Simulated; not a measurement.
A 216-atom cell of Cu on the Si site in silicon, charge −1, off equilibrium (a step of a relaxation). Computed with PBE, PAW (plane waves to 420 eV). Γ-point k-points, no spin polarisation. The relaxation began from the geometry relaxed at the charge before, with small random moves.

```
216
Lattice="16.410 0.000 0.000 0.000 16.410 0.000 0.000 0.000 16.410" Properties=species:S:1:pos:R:3 pbc="T T T"
Cu     0.016    -0.004     0.006
Si     0.026     2.704     2.670
Si     1.358     1.371     1.217
Si     1.356     4.087     4.076
Si     2.705     0.026     2.651
Si     2.783     2.782     0.004
Si     4.084     1.357     4.068
Si     4.137     4.136     1.363
Si     0.003     0.001     5.440
Si    -0.001     2.724     8.209
Si     1.360     1.361     6.827
Si     1.365     4.087     9.584
Si     2.724     0.001     8.205
Si     2.726     2.725     5.451
Si     4.090     1.366     9.581
Si     4.093     4.090     6.830
Si     0.002     0.001    10.976
Si    -0.028     2.704    13.751
Si     1.361     1.356    12.363
Si     1.375     4.108    15.046
Si     2.717    -0.039    13.741
Si     2.721     2.719    10.967
Si     4.106     1.376    15.047
Si     4.101     4.100    12.309
Si     0.005     5.472     0.003
Si    -0.001     8.208     2.737
Si     1.369     6.843     1.367
Si     1.368     9.573     4.103
Si     2.735     5.471     2.730
Si     2.739     8.206    -0.002
Si     4.098     6.836     4.107
Si     4.105     9.571     1.369
Si     0.003     5.460     5.462
Si     0.000     8.205     8.207
Si     1.366     6.828     6.839
Si     1.365     9.583     9.570
Si     2.729     5.456     8.207
Si     2.733     8.203     5.477
Si     4.098     6.831     9.567
Si     4.097     9.576     6.842
Si    -0.002     5.455    10.953
Si    -0.001     8.204    13.672
Si     1.368     6.839    12.303
Si     1.369     9.570    15.039
Si     2.733     5.476    13.671
Si     2.733     8.207    10.930
Si     4.107     6.840    15.039
Si     4.102     9.570    12.302
Si     0.003    10.936    -0.004
Si    -0.038    13.702     2.662
Si     1.375    12.307     1.358
Si     1.356    15.050     4.046
Si     2.731    10.940     2.735
Si     2.783    13.625    -0.014
Si     4.100    12.312     4.101
Si     4.104    15.039     1.358
Si    -0.002    10.951     5.460
Si     0.002    13.685     8.207
Si     1.365    12.322     6.828
Si     1.361    15.050     9.587
Si     2.728    10.954     8.202
Si     2.717    13.692     5.441
Si     4.092    12.319     9.580
Si     4.086    15.047     6.825
Si     0.004    10.952    10.950
Si     0.027    13.704    13.749
Si     1.359    12.322    12.335
Si     1.381    15.058    15.188
Si     2.740    10.937    13.676
Si     2.728    13.686    10.959
Si     4.138    12.273    15.045
Si     4.091    15.054    12.334
Si     5.474     0.003    -0.002
Si     5.473     2.741     2.732
Si     6.842     1.371     1.368
Si     6.838     4.102     4.108
Si     8.207     0.002     2.736
Si     8.204     2.741     0.000
Si     9.572     1.370     4.107
Si     9.567     4.110     1.372
Si     5.457     0.004     5.457
Si     5.459     2.730     8.208
Si     6.827     1.365     6.835
Si     6.833     4.099     9.567
Si     8.204     0.002     8.204
Si     8.202     2.734     5.477
Si     9.584     1.367     9.571
Si     9.577     4.100     6.844
Si     5.461     0.000    10.947
Si     5.474     2.734    13.674
Si     6.839     1.369    12.303
Si     6.840     4.108    15.040
Si     8.206     0.002    13.673
Si     8.208     2.734    10.932
Si     9.571     1.370    15.045
Si     9.573     4.101    12.302
Si     5.493     5.494    -0.002
Si     5.469     8.205     2.741
Si     6.847     6.850     1.375
Si     6.835     9.577     4.109
Si     8.204     5.475     2.744
Si     8.207     8.207     0.002
Si     9.574     6.837     4.112
Si     9.562     9.566     1.373
Si     5.466     5.465     5.472
Si     5.466     8.206     8.204
Si     6.834     6.838     6.838
Si     6.835     9.577     9.571
Si     8.205     5.469     8.206
Si     8.204     8.206     5.474
Si     9.574     6.838     9.573
Si     9.576     9.575     6.839
Si     5.467     5.466    10.938
Si     5.471     8.206    13.669
Si     6.837     6.838    12.302
Si     6.848     9.563    15.037
Si     8.207     5.473    13.667
Si     8.205     8.209    10.937
Si     9.565     6.847    15.038
Si     9.575     9.577    12.301
Si     5.493    10.918     0.003
Si     5.473    13.681     2.736
Si     6.838    12.309     1.371
Si     6.839    15.045     4.105
Si     8.205    10.944     2.744
Si     8.207    13.672    -0.002
Si     9.574    12.313     4.109
Si     9.574    15.042     1.365
Si     5.466    10.946     5.472
Si     5.454    13.683     8.200
Si     6.833    12.313     6.843
Si     6.828    15.045     9.570
Si     8.205    10.944     8.205
Si     8.207    13.680     5.478
Si     9.579    12.313     9.568
Si     9.579    15.047     6.840
Si     5.467    10.947    10.936
Si     5.474    13.674    13.675
Si     6.840    12.312    12.301
Si     6.841    15.045    15.040
Si     8.202    10.941    13.667
Si     8.205    13.679    10.932
Si     9.567    12.304    15.039
Si     9.574    15.045    12.305
Si    10.940     0.004     0.000
Si    10.933     2.738     2.738
Si    12.301     1.377     1.370
Si    12.310     4.102     4.101
Si    13.695    -0.033     2.676
Si    13.633     2.779    -0.004
Si    15.051     1.359     4.048
Si    15.034     4.105     1.358
Si    10.948    -0.002     5.464
Si    10.954     2.731     8.204
Si    12.322     1.365     6.828
Si    12.320     4.093     9.580
Si    13.686     0.001     8.205
Si    13.692     2.720     5.442
Si    15.050     1.360     9.588
Si    15.046     4.090     6.829
Si    10.952     0.005    10.953
Si    10.938     2.740    13.680
Si    12.324     1.365    12.336
Si    12.274     4.138    15.043
Si    13.704     0.026    13.748
Si    13.685     2.729    10.959
Si    15.046     1.361    15.202
Si    15.054     4.086    12.343
Si    10.919     5.490     0.004
Si    10.939     8.207     2.743
Si    12.304     6.842     1.371
Si    12.310     9.570     4.109
Si    13.674     5.473     2.733
Si    13.673     8.205     0.000
Si    15.043     6.838     4.106
Si    15.042     9.572     1.366
Si    10.943     5.468     5.475
Si    10.944     8.206     8.205
Si    12.311     6.833     6.844
Si    12.315     9.578     9.568
Si    13.682     5.457     8.201
Si    13.679     8.206     5.478
Si    15.047     6.827     9.575
Si    15.046     9.582     6.838
Si    10.947     5.469    10.938
Si    10.940     8.207    13.669
Si    12.310     6.842    12.301
Si    12.306     9.572    15.040
Si    13.672     5.476    13.675
Si    13.681     8.206    10.932
Si    15.041     6.840    15.042
Si    15.045     9.576    12.306
Si    10.918    10.919    -0.004
Si    10.940    13.672     2.733
Si    12.273    12.271     1.367
Si    12.321    15.055     4.080
Si    13.669    10.936     2.736
Si    13.637    13.633     0.013
Si    15.052    12.321     4.074
Si    15.040    15.044     1.234
Si    10.947    10.946     5.476
Si    10.954    13.683     8.210
Si    12.319    12.319     6.833
Si    12.323    15.049     9.583
Si    13.682    10.955     8.209
Si    13.685    13.682     5.452
Si    15.045    12.324     9.586
Si    15.052    15.048     6.825
Si    10.944    10.944    10.937
Si    10.936    13.676    13.676
Si    12.307    12.312    12.310
Si    12.306    15.036    15.048
Si    13.675    10.944    13.676
Si    13.691    13.695    10.970
Si    15.040    12.314    15.049
Si    15.050    15.058    12.372
```

Task: Which atoms (counted from 1) feel the largest forces, and how much energy is released by the end of this relaxation?

Result: 
| atom | Fx | Fy | Fz | size (eV/Å) |
|---|---|---|---|---|
| Si3 | 0.22 | 0.20 | -0.08 | 0.31 |
| Si68 | 0.04 | -0.27 | 0.08 | 0.28 |
Relaxation lowers the energy by 0.024 eV.
